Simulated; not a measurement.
**Point defect H interstitial in hcp Ti**

All values below come from PBE, PAW (plane waves to 420 eV). Details: 48-site cell; 4×4×4 shifted k-points; start: void with 6Ti nearest; no Hubbard U; energies good to tenths of an eV; the relaxation kept the symmetry of the starting site; flagged in the runs: a host that isn't quite at rest in this cell.

Neighbours after relaxation, in Å: of the H atom: Ti 2.09, Ti 2.09, Ti 2.09, Ti 2.09, Ti 2.09, Ti 2.09.

Formation energies E_f are those of the neutral cell. Chemical conditions: impurity bounded by its compound with the host (Δμ(H) = -0.74 eV, bounded by TiH (P4_2/mmc); only phases computed here count, gases as isolated molecules at 0 K). Reference phases: H: H2 molecule in a box.

The name describes the start; the neighbours show where the added atom ended.

```json
[
 {"charge": "0", "moment (μB)": "not spin-polarised", "largest move off a lattice site (Å)": "0.04", "E_f, impurity bounded by its compound with the host (eV)": "0.31"}
]
```

No other site or start that was run ended lower by more than 0.1 eV.

Flagged in the runs: a host that isn't quite at rest in this cell.
